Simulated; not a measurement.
F on the 1x1 (100) surface of monoclinic HfO2 (cut with top plane 2 O), one in a 1x1 cell: adsorption energies (eV for each) against ½ F2(g) (plane waves, PAW). Structures relaxed with PBE; the other functionals are single points on them, with slab and gas at the same level. No dispersion, zero-point or thermal terms. Rows are starts at which the adsorbate stayed; left out, since it moved away, changed or didn't bind there, or the run didn't converge: bridge O-O (span 5.2 Å); hollow O-O-O; over Hf at depth 1.0 Å; top O.

Host crystal: monoclinic HfO2, with a band gap (PBE, scalar-relativistic without spin-orbit coupling).

Model: 25-atom slab, 9.3 Å thick at the start under the adsorbate (thin: gaps and levels are the slab's own), 4x4x1 mesh, Fermi-Dirac 0.01 eV, dipole correction, 12 atoms held, the rest relaxed; each run with such symmetry as its start has; spin-polarised, no spin-orbit, no U, no dispersion correction.

```tsv
site	PBE	RPBE	r2SCAN
hollow O-O-O over O at depth 6.8 Å	-1.81	-1.75	-1.94
bridge O-O (span 5.3 Å)	-1.81	-1.75	-1.94
```

RPBE moves the energies by 0.07 eV on average against PBE, r2SCAN by -0.13 eV. The two starts agree to the digits shown at all three levels, so they probably relaxed to the same or an equivalent minimum: the rows show the shift between functionals, not a ranking of two sites.

The program is an electronic-structure code.
